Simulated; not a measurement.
Surface dipole of F on the unreconstructed (110) surface of bcc Mo against coverage, at the site 'bridge Mo-Mo (span 2.7 Å)', the lowest in the largest cell among the sites where it stayed whole and in place in three cells or more (slabs this thin don't tell apart sites within some 0.05 eV). Each cell holds one F; the change of the work function counts from the clean slab in the same cell, the adsorption energy from ½ F2(g) (no zero-point or thermal terms).

Calculation: PBE (plane waves to 420 eV, PAW).

Slabs of 4 planes (6.5 Å), the lower half held, dipole-corrected, Fermi-Dirac smearing 0.1 eV, no spin-orbit coupling. The relaxation kept the twofold axis through the site, so F could not slide sideways, and the site may be a saddle.

```csv
area an adsorbate A (Å²),k-mesh,Δφ (eV),E_ads (eV),height (Å),moment of the cell (μB)
28.3,6x6,0.32,-3.90,1.67,no spin
14.1,6x12,0.80,-3.85,1.74,no spin
7.1,12x12,1.85,-3.75,1.58,no spin
```

Task: Work out the dipole that each adsorbate adds along the outward normal, from the Helmholtz relation, and say how it changes with coverage.

Result: A sheet of dipoles p at n = 1/A per area shifts the vacuum level, Δφ = −e n p/ε₀, so p = −ε₀ A Δφ/e with ε₀ = 0.005526 e/(V·Å) and 1 e·Å = 4.803 D. A = 28.3 Å²: p = -0.050 e·Å = -0.24 D. A = 14.1 Å²: p = -0.062 e·Å = -0.30 D. A = 7.1 Å²: p = -0.073 e·Å = -0.35 D. The dipole points into the surface at the lowest coverage (positive end inward, raising the work function) and reaches 145 % of that size in the densest layer.

Topping's model of dipoles that weaken each other is not fitted: it wants three cells n × n with a clear dipole that keeps its sign and shrinks with coverage.

Binding. From the thinnest to the densest layer E_ads moves from -3.90 to -3.75 eV: binding is weaker in the densest layer. The k-meshes are equally dense in all cells, but the slabs are thin, which leaves some hundredths of an eV open.
